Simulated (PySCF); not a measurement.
PySCF 2.14.0, PBE0/def2-svp: CN1C[SiH2][SiH2][SiH2]1, 17 atoms. The geometry is a generated start, not checked to be a minimum at this level.

```json
{
 "task": "energy and gradient",
 "method": "pbe0",
 "basis": "def2-svp",
 "mol.max_memory": "7000 MB",
 "mf.init_guess": "minao (default)",
 "mf.DIIS": "CDIIS (default)",
 "mf.diis_space": "8 (default)",
 "mf.conv_tol": "1e-09 (default)",
 "mf.grids.level": "3 (default)",
 "basis functions (reference run)": "151",
 "grid points (reference run)": "207568"
}
```

```xyz
17

C      2.2020    -0.7058     0.3709
N      0.8177    -0.2172     0.3530
C     -0.0449    -1.2174    -0.3218
Si    -1.8657    -0.7669    -0.1009
Si    -1.8314     1.5698    -0.1678
Si     0.4710     1.4757     0.1684
H      2.2564    -1.7258     0.7692
H      2.8324    -0.0899     1.0237
H      2.6423    -0.7021    -0.6332
H      0.1065    -2.2165     0.1035
H      0.1914    -1.2650    -1.3925
H     -2.7107    -1.3363    -1.1883
H     -2.3800    -1.2256     1.2206
H     -2.2043     2.1030    -1.5116
H     -2.6038     2.1921     0.9478
H      1.2033     1.9441    -1.0333
H      0.9177     2.1837     1.3922
```

The reference run uses exact four-centre integrals. Each setting ran once; only counts and results are compared.

Settings tried, all else as in the reference:
- density fitting, auxbasis = def2-universal-jfit
- density fitting of J alone, exact K
- density fitting, auxbasis = autoaux
- density fitting

Task: Which settings reproduce the reference to 1.0 meV/atom in energy, 10 meV/Å in forces (largest component)?

Result: Within it: density fitting; density fitting, auxbasis = autoaux; density fitting of J alone, exact K. Outside: density fitting, auxbasis = def2-universal-jfit.

```tsv
setting	energy against the reference	difference in forces (largest component)
density fitting	−0.21 meV/atom	1.5 meV/Å
density fitting, auxbasis = autoaux	−0.15 meV/atom	2.5 meV/Å
density fitting of J alone, exact K	−0.32 meV/atom	1.6 meV/Å
density fitting, auxbasis = def2-universal-jfit	+2000 meV/atom	1300 meV/Å
```

Total energies are compared; such shifts often cancel in part in energy differences. def2-universal-jfit is made for Coulomb alone and misses functions that exchange needs. Also tried and not ranked: density fitting, auxbasis = def2-universal-jkfit (same energy as a listed run); COSX exchange (sgx_fit, pjs) with fitted J, mf.with_df.grids_level_i = 1, mf.with_df.grids_level_f = 1 (gradient came out as NaN); COSX exchange (sgx_fit, pjs) with fitted J, mf.with_df.grids_level_i = 1, mf.with_df.grids_level_f = 2 (default) (gradient came out as NaN); COSX exchange (sgx_fit, pjs) with fitted J, mf.with_df.grids_level_i = 1, mf.with_df.grids_level_f = 3 (gradient came out as NaN); COSX exchange (sgx_fit, pjs) with fitted J, mf.with_df.grids_level_i = 1, mf.with_df.grids_level_f = 4 (gradient came out as NaN). The tolerance is a choice made for this comparison.
